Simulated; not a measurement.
Functionals compared on the (100) surface of silicon, c(4x2) alternately buckled dimers (bottom of the slab: monofluoride dimers), in the program (plane waves, PAW). The structure was relaxed with PBE; the other rows are single points on it. Cutoff 420 eV (500 eV for r2SCAN).

Slab: 36 atoms, 11.3 Å thick at the start with caps and adatoms (thin: gaps and levels are the slab's own); k 4x4x1, smearing 0.025 eV, dipole-corrected; 8 atoms held, the rest relaxed; symmetry of the start imposed; no spin, no spin-orbit, no U. In PBE it is, or lies within 0.01 eV a 1x1 cell of, the lowest of the 4 structures of its composition computed so far; subsurface sites and larger cells were not tried. These notes are the PBE run's.

| functional | gap of the slab on its k-mesh (eV) | highest filled level below the top vacuum level (eV) | rough cost of the single point |
|---|---|---|---|
| PBE | 0.29 | 5.13 | – |
| r2SCAN | (withheld) | (withheld) | roughly 5 core-minutes |

Problem. Some entries are withheld; supply them.

Solution. 
- r2SCAN, gap of the slab on its k-mesh (eV): 0.42
- r2SCAN, highest filled level below the top vacuum level (eV): 5.31

The program is a code for electronic structure.
